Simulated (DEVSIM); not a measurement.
System: TaN/ZrO2/p-GaSb capacitor, at 400 K.

| layer (left to right) | material | thickness (nm) | Na (cm⁻³) |
|---|---|---|---|
| 1 | ZrO2 | 9.70 | - |
| 2 | GaSb | 440 | 1.9e18 |

Metal gate on the left, work function 4.4 eV. Fixed charge at the semiconductor interface -1.5e10 cm⁻² (in units of +e); no interface traps.

Constants are typed, rounded textbook-type inputs, not results; the design itself was drawn at random and stands for no fabricated device. Values at 300 K; Nc and Nv go as T^1.5, mobilities as T to minus their exponent, the gap by Varshni's rule with the affinity fixed.

```
parameter         ZrO2     GaSb
----------------  ----  -------
gap (eV)           5.7    0.726
affinity (eV)      2.6     4.06
permittivity        25     15.7
Nc (cm⁻³)            -   2.1e17
Nv (cm⁻³)            -   1.8e19
Varshni α (eV/K)     -  0.00042
Varshni β (K)        -      140
```

Model (solved in DEVSIM): 1D Poisson equation in equilibrium, Boltzmann statistics, complete ionisation; no quantum confinement or tunnelling. Metal contacts follow the ideal Schottky-Mott rule: no Fermi-level pinning, no interface dipoles.

Base results: flat-band voltage (V) -0.25; minimum of the low-frequency capacitance (μF/cm²) 0.520.

Q: What follows from this one change: fixed charge -1.5e+10 → 2.235e+12 cm^-2?

A: flat-band voltage -0.25 → -0.41 V; minimum of the low-frequency capacitance little changed (0.518 μF/cm²).

Q: What follows from this one change: substrate doping 1.9e+18 → 3.8e+17 cm^-3?

A: flat-band voltage -0.25 → -0.20 V; minimum of the low-frequency capacitance 0.520 → 0.302 μF/cm².
